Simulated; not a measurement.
cubic perovskite SrTiO3, (001) cell, strained to SrZrO3 -3.0% (untilted and non-polar, as the cell's symmetry holds it, where a distortion can lie lower; held in plane at the lattice of SrZrO3 strained by -3 %): strain +2.81 and +2.81 % in plane, -1.60 % along the normal after relaxing.

```xyz
5
Lattice="4.0469 0.0000 0.0000 0.0000 4.0469 0.0000 0.0000 0.0000 3.8733" Properties=species:S:1:pos:R:3 pbc="T T T"
Sr     0.0000     0.0000     0.0000
O      2.0235     2.0235     0.0000
Ti     2.0235     2.0235     1.9367
O      2.0235     0.0000     1.9367
O      0.0000     2.0235     1.9367
```

Levels used, each named beside its values: PBE (plane waves to 420 eV, PAW); r2SCAN (plane waves to 500 eV, PAW); HSE06 (plane waves to 420 eV, PAW). Geometries and values that name no level are of the first. Scalar-relativistic, without spin–orbit coupling; the runs are not spin-polarised; PBE gaps are too small against experiment. Its k-point mesh 8×8×8, Fermi–Dirac width 0.01 eV. HSE06 ran on meshes of its own (5×5×5); its edges and gaps are taken over the mesh and over extra points off it, mostly where PBE has its edges.

All levels ran on one geometry.

```
level    mesh  gap (eV)  valence edge over the mean potential (eV)  conduction edge (eV)
------  -----  --------  -----------------------------------------  --------------------
PBE     8×8×8      1.71                                       5.48                  7.19
r2SCAN  8×8×8      2.06                                       5.15                  7.22
HSE06   5×5×5         ?                                          ?                     ?
```

Problem. What belongs in the gaps?

Solution. 
- HSE06, gap (eV): 3.14
- HSE06, valence edge over the mean potential (eV): 4.46
- HSE06, conduction edge (eV): 7.60
